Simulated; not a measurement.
The starting structures come from a database of crystals and need not be the phases stable at ambient conditions.

 Where the default PAW files enter, the runs use the earlier of the program's two default sets.

Evanescent states of WO₃ (P4/ncc, not sure to be the ambient phase, 16 atoms a cell, 13.5 Å³ an atom, -2 GPa at this level) along the normal of (110)

Method: PBEsol (plane waves, PAW).

The gap is the functional's own, uncorrected, and κ follows it; spin-orbit coupling is left out. Mid-gap values are interpolated between the computed energies.

Energies count from the valence-band top; κ is the least over a 4×4 mesh across the current.

```
E (eV)  κ (1/Å)  where
------  -------  -----
0.04      0.125      Γ
0.10      0.137      Γ
0.17      0.143      Γ
0.24      0.145      Γ
0.32      0.146      Γ
0.39      0.144      Γ
0.46      0.141      Γ
0.53      0.137      Γ
0.59      0.132      Γ
0.67      0.125      Γ
0.73      0.118      Γ
0.81      0.108      Γ
0.88      0.097      Γ
0.94      0.083  off Γ
1.01      0.063  off Γ
1.08      0.027      Γ
```

Q: How thick must the barrier be to attenuate the transmission by 10^4 when the electrodes' Fermi level lies at 1.01 eV, and what attenuation does that film give at 0.81 eV?

A: d = 4 ln 10 / (2 × 0.063) = 73.1 Å. At 0.81 eV it gives 4 × 0.108/0.063 = 6.9 decades.
